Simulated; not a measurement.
A self-consistent single point of SiO₂ (P4_2/mnm, 6 atoms in the cell) with the unnamed code.

Computed with HSE06 (plane waves, PAW; the unnamed code).

```
CELL_PARAMETERS angstrom
      4.22767     0.00000     0.00000
      0.00000     4.22767     0.00000
      0.00000     0.00000     2.68999
ATOMIC_POSITIONS crystal
  Si 0.50000 0.50000 0.50000
  Si 0.00000 0.00000 0.00000
  O  0.69316 0.69316 0.00000
  O  0.30684 0.30684 0.00000
  O  0.80684 0.19316 0.50000
  O  0.19316 0.80684 0.50000
```

Reference input (self-consistent single point, DFT, HSE06, plane waves, default PAW files): basis.ecutwfc = 30.9 Ry; kpoints.mp_grid.grid = 5 5 8; hamiltonian.xc = hse06; hamiltonian.pseudopotentials = {kind: paw}, with the files named one by one; scf.occupations.method = gaussian; scf.occupations.width = 0.0037 Ry. This run's input differs from it in these lines:

```diff
@@ -22,2 +22,3 @@
   occupations: { method: gaussian, width: 0.0037 Ry }
+  exx: { singularity: gygi_baldereschi }
 output:
```

Log, with long lists cut:

```
   [... inner SCF lines left out ...]
SCF 1 stopped early in 2 iterations: F = -3547.029933 eV  dr2 = 2.29e-4
Functional: x = pbe(κ = 0.804, μ = 0.2195149727645171) + 0.25 (exact − pbe) at short range (hse, ω = 0.20786987370883472 Å⁻¹), c = pbe(β = 0.06672455060314922); HSE06 as pw.x's `hse` composes it (authors' and Libxc's form: `xc: wpbeh`)
Exchange kernel: α = 0.2500, screened, ω = 0.2079 Å⁻¹, Gygi–Baldereschi correction, v(0) = 1046.9322 eV·Å³, q-mesh 5×5×8, nearest image of the exchange supercell L = 21.14 Å, pair-density grid 30×30×18, without the augmentation charges, whose [...]
SCF 2 stopped early in 6 iterations: F = -3547.785635 eV  dr2 = 1.18e-6
hybrid outer 1: dexx = +1.132e-2 eV, tail = 1.60e-5 eV
Exchange kernel: α = 0.2500, screened, ω = 0.2079 Å⁻¹, Gygi–Baldereschi correction, v(0) = 1046.9322 eV·Å³, q-mesh 5×5×8, nearest image of the exchange supercell L = 21.14 Å, pair-density grid 30×30×18, without the augmentation charges, whose [...]
SCF 3 converged in 3 iterations: F = -3547.785649 eV  dr2 = 3.15e-9
hybrid outer 2: dexx = +1.803e-7 eV, tail = 1.18e-8 eV, Δε = 2.01e-3 eV (about 6.29e-5 eV left of the loop's levels), ΔF = 1.34e-3 eV/Å (tail 1.95e-4)
hybrid SCF converged: 2 outer / 9 inner (+2 warm-up), last move |dexx| = 1.80e-7 eV, tail = 1.18e-8 eV
Stability not checked (fock_operator)
Free energy (F): -3547.785649 eV
Frozen-core exchange: fock
Internal energy: -3547.785649 eV  (E = F + TS)
E sigma→0 (E₀):  -3547.785649 eV
Fermi energy:    12.273856 eV
--- Forces (eV/Å), atoms counted from 1 ---
  atom   1  Si    -0.00000000     0.00000000     0.00000000
  atom   2  Si    -0.00000000     0.00000000     0.00000000
  atom   3  O     -0.09615104    -0.09615104     0.00000000
  atom   4  O      0.09615104     0.09615104     0.00000000
  atom   5  O      0.09615104    -0.09615104     0.00000000
  atom   6  O     -0.09615104     0.09615104     0.00000000
--- Stress (GPa, compression-positive) ---
       -9.377103       0.000000       0.000000
        0.000000      -9.377103       0.000000
        0.000000       0.000000     -12.058996
  P = ⅓ Tr σ = -10.2711 GPa (-102.711 kbar)
  The stress holds the Pulay correction. Without it, at fixed plane waves, as pw.x and ABINIT print it: P = -10.9941 GPa
```

The run converged, with 11 iterations in all over 3 SCF loops. Against the reference run the pressure stays at -10.27 GPa, the largest force stays at 0.136 eV/Å and the gap on the mesh stays at 7.173 eV.

The starting cell comes from a database of computed structures (which also holds hypothetical and non-ambient phases and stackings), without a prior relaxation at this level. Its lattice was rescaled by a random factor within 2.5 % of one. With a pressure of about -10 GPa the cell is away from its equilibrium volume at this level. The unnamed code's pressure includes its estimate of the finite-basis (Pulay) stress. Without the estimate this run gives -10.99 GPa.

Cost on one core of a shared machine: roughly 60 s.

Keys are those of the unnamed code.
